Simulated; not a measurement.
This concerns the energy of configuration A over configuration B. The value is E(A) − E(B).

Cell A: a slab of Al2O3 (corundum, R-3c) cut along (0001), 89 atoms, hexagonal cell of 9.62 Å (80.1 Å²), symmetry P1 within 0.02 Å, 7.6 Å thick under 17 Å of vacuum, in-plane vectors held at the crystal's; planes from bottom to top: Al4O12 | Al8 | O12 | Al4 × 2 | O12 | Al8 | H4O12 | H9, its two faces unlike (dipole correction applied); added, foreign or displaced atoms, above the top plane and within the planes: four times Al bound to 3 O at 1.70 Å; nine times H bound to 1 O at 0.98 Å; H bound to 1 O at 1.02 Å; three times H bound to 1 O at 0.97 Å; spin state with PBE: net moment 0.8 μB a cell, k-point mesh 3×3×1.
```xyz
89
Lattice="9.6175 0.0000 0.0000 -4.8087 8.3290 0.0000 0.0000 0.0000 24.2771" Properties=species:S:1:pos:R:3 pbc="T T T"
Al     0.0284     2.8194    14.4976
Al     0.0030     2.7899     8.7246
Al     0.0019     0.0136     9.7276
Al     0.0013     2.7905    11.8903
Al    -0.0030     0.0038    12.3654
Al     2.4073     1.4021     9.9998
Al     2.4359     1.4626    14.0651
O      3.8576     1.3973    15.3511
O      1.6228     2.6217    15.3563
O      1.5511     0.0472    15.4967
O      0.8888     1.3382     8.8502
O      3.2214     0.1169     8.8544
O      3.1139     2.7472     8.8468
O     -1.4675     2.7819    13.2428
O      1.4955     0.0042    11.0216
O      0.7517     1.4904    13.2251
O     -0.7404     1.3097    11.0182
O      0.7413     4.0883    13.2212
O      1.6549     2.8866    11.0165
Al    -2.4430     6.8819    14.4773
Al    -2.4019     6.9550     8.7169
Al    -2.4010     4.1774     9.7339
Al    -2.4044     6.9490    11.8847
Al    -2.3990     4.1662    12.3806
Al     0.0026     5.5666    10.0025
Al     0.0044     5.5848    14.1901
O      1.4992     5.6306    15.3938
O     -0.8725     6.9080    15.3946
O     -0.7193     4.2382    15.3863
O     -1.5175     5.5050     8.8558
O      0.8167     4.2829     8.8495
O      0.7034     6.9147     8.8523
O     -3.8990     6.9557    13.2629
O     -0.9081     4.1730    11.0201
O     -1.6540     5.6638    13.2294
O     -3.1493     5.4734    11.0259
O     -1.6931     8.2276    13.2492
O     -0.7492     7.0520    11.0282
Al     4.8187     2.7293    14.5059
Al     4.8132     2.7926     8.7173
Al     4.8114     0.0151     9.7356
Al     4.8191     2.7978    11.8891
Al     4.8110     0.0092    12.3772
Al     7.2166     1.4011    10.0005
Al     7.2412     1.3919    14.1839
O      8.8256     1.4139    15.3865
O      6.4241     2.6825    15.3928
O      6.5111     0.0700    15.3764
O      5.6945     1.3403     8.8543
O      8.0294     0.1174     8.8493
O      7.9212     2.7494     8.8499
O      3.3445     2.8108    13.1964
O      6.3072     0.0073    11.0175
O      5.5675     1.4943    13.2272
O      4.0648     1.3072    11.0290
O      5.5586     4.0558    13.2363
O      6.4701     2.8846    11.0199
Al     2.4111     6.9504    14.5062
Al     2.4031     6.9556     8.7273
Al     2.4100     4.1786     9.7222
Al     2.4063     6.9590    11.8982
Al     2.4017     4.1982    12.3580
Al     4.8111     5.5663     9.9977
Al     4.7910     5.5192    14.1975
O      6.2816     5.6016    15.4127
O      4.0203     6.8316    15.3748
O      4.0609     4.1501    15.3838
O      3.2919     5.5057     8.8433
O      5.6291     4.2834     8.8483
O      5.5169     6.9140     8.8490
O      0.9180     6.9565    13.2360
O      3.9050     4.1781    11.0079
O      3.1452     5.6659    13.2342
O      1.6658     5.4797    11.0154
O      3.1531     8.2350    13.2322
O      4.0616     7.0495    11.0213
H      4.3585     0.5538    15.3923
H      2.1625     3.4231    15.5204
H     -4.2562     8.5641    15.5135
H      1.2839     5.8371    16.3234
H     -0.8919     6.6124    16.3230
H     -0.4449     4.3219    16.3186
H     -1.0382     1.6051    16.3147
H      6.4045     2.3860    16.3217
H      1.9262     8.4817    16.3247
H     -2.8261     4.7663    15.4839
H      4.0158     6.5621    16.3062
H      4.4001     4.2813    16.2827
H      1.9709     0.4930    16.2617
```

Cell B: a slab of Al2O3 (corundum, R-3c) cut along (0001), 89 atoms, hexagonal cell of 9.62 Å (80.1 Å²), symmetry P1 within 0.02 Å, 9.5 Å thick under 16 Å of vacuum, in-plane vectors held at the crystal's; planes from bottom to top: Al4O12 | Al8 | O12 | Al4 × 2 | O12 | Al8 | H6O12 | H6 | H, its two faces unlike (dipole correction applied); added, foreign or displaced atoms, above the top plane and within the planes: four times Al bound to 3 O at 1.70 Å; two times H bound to 1 O at 0.98 Å; ten times H bound to 1 O at 0.97 Å; H with no bond to the solid, a free atom above the surface hydroxyls (H···Al 3.93 Å, with hydroxyl H and O nearer); spin state with PBE: net moment 1.0 μB a cell, k-point mesh 3×3×1.
```xyz
89
Lattice="9.6175 0.0000 0.0000 -4.8087 8.3290 0.0000 0.0000 0.0000 25.7379" Properties=species:S:1:pos:R:3 pbc="T T T"
Al    -0.0286     2.8182    14.5539
Al     0.0038     2.8085     8.7764
Al     0.0015     0.0326     9.7525
Al     0.0029     2.8082    11.9336
Al    -0.0033     0.0333    12.3922
Al     2.4050     1.4208    10.0210
Al     2.3725     1.3996    14.2183
O      3.8423     1.4656    15.4078
O      1.5829     2.6971    15.3957
O      1.7136     0.0121    15.4473
O      0.8876     1.3552     8.8737
O      3.2180     0.1354     8.8672
O      3.1088     2.7689     8.8692
O     -1.4986     2.8255    13.2664
O      1.4936     0.0248    11.0434
O      0.7257     1.5131    13.2635
O     -0.7435     1.3341    11.0424
O      0.7546     4.0865    13.2620
O      1.6490     2.9023    11.0389
Al    -2.3497     6.9634    14.4944
Al    -2.4029     6.9716     8.7541
Al    -2.4023     4.1953     9.7479
Al    -2.3983     6.9738    11.9070
Al    -2.4021     4.2012    12.3862
Al     0.0032     5.5844    10.0213
Al     0.0578     5.5895    14.2056
O      1.5523     5.6908    15.4298
O     -0.7507     6.9086    15.3640
O     -0.6245     4.2993    15.4429
O     -1.5170     5.5204     8.8704
O      0.8170     4.3028     8.8728
O      0.7060     6.9313     8.8663
O     -3.8908     6.9575    13.2639
O     -0.9054     4.1896    11.0418
O     -1.6503     5.6852    13.2532
O     -3.1442     5.4968    11.0378
O     -1.6648     8.2494    13.2389
O     -0.7485     7.0682    11.0331
Al     4.7327     2.7664    14.5106
Al     4.8092     2.8092     8.7620
Al     4.8103     0.0334     9.7425
Al     4.8091     2.8063    11.9122
Al     4.8092     0.0323    12.3843
Al     7.2146     1.4217    10.0191
Al     7.1766     1.4618    14.2012
O      8.6256     1.5659    15.4645
O      6.2933     2.6652    15.4420
O      6.4734     0.1094    15.3686
O      5.6962     1.3579     8.8640
O      8.0312     0.1372     8.8703
O      7.9205     2.7675     8.8701
O      3.3086     2.8089    13.2463
O      6.3082     0.0279    11.0296
O      5.5395     1.5250    13.2280
O      4.0648     1.3298    11.0291
O      5.5483     4.0975    13.2434
O      6.4610     2.9067    11.0334
Al     2.4014     7.0032    14.5056
Al     2.4058     6.9751     8.7573
Al     2.4064     4.1971     9.7524
Al     2.4058     6.9774    11.9105
Al     2.4049     4.1949    12.3941
Al     4.8102     5.5846    10.0188
Al     4.8167     5.5659    14.1441
O      6.3985     5.5763    15.4328
O      4.0497     6.9396    15.4386
O      4.0785     4.2729    15.3969
O      3.2909     5.5235     8.8720
O      5.6249     4.3024     8.8683
O      5.5151     6.9323     8.8720
O      0.9363     6.9798    13.2345
O      3.9020     4.1906    11.0356
O      3.1661     5.6937    13.2503
O      1.6656     5.4938    11.0414
O      3.1526     8.2673    13.2624
O      4.0589     7.0708    11.0408
H      4.3376     0.6264    15.4960
H      1.6244     2.3354    16.2914
H     -4.0424     8.1137    15.4336
H      2.0203     4.8344    15.4976
H     -0.6383     6.5832    16.2672
H     -1.5648     4.4889    15.5838
H     -0.6569     0.6759    15.6420
H      6.6314     3.5689    15.5324
H      1.9015     8.6951    16.2689
H     -3.4737     5.9221    16.3030
H      3.8548     6.5064    16.2841
H      4.4475     4.2568    16.2907
H     -3.3311     7.1150    18.2970
```

Computed with an electronic-structure code (plane waves, PAW), the program's default PAW set, cutoff 420 eV, 500 eV for r2SCAN. The structures are at rest with PBE, within the held lattices; other levels are single points on them. HSE06 runs on coarser k-point meshes, mended by the PBE difference between the two meshes. Neutral cells; Fermi-Dirac smearing of at most 0.05 eV in the solids, energies taken to zero width. The lattices are those relaxed with PBE, so at other levels the solids can be strained, which adds to the spread. Larger cells are relaxed from a start prepared with the learned potential CHGNet, on a coarser mesh till forces fall under 0.03 eV/Å, which some starts already meet. A dispersion term (D3(BJ), or D4 for r2SCAN) was computed beside these levels and is taken off wherever the name lacks it. The PAW files were made for PBE and serve at the other functionals too. Space groups of crystals are read within 0.01 Å. Static lattices, no vibrational contributions. The structures are the rest points that the relaxations reached, not proven lowest. No search over spin orders was made beyond those shown. No correction for cell size. The state moves with the level: A has a net moment of 1.0 μB with r2SCAN and 0.8 μB with PBE. The state moves with the level: A has a net moment of 0.9 μB with HSE06 and 0.8 μB with PBE.

Task: Predict the value from r2SCAN.

Result: 0.16 eV for A less B, so B lies lower.

Task: How does the value move with the functional?

Result: 
```json
[
 {"Functional": "PBE", "value (eV)": "0.01", "less r2SCAN": "-0.15"},
 {"Functional": "HSE06", "value (eV)": "0.24", "less r2SCAN": "0.08"}
]
```

The levels shown span 0.23 eV, from PBE (0.01) to HSE06 (0.24).

The program is a code for electronic structure.
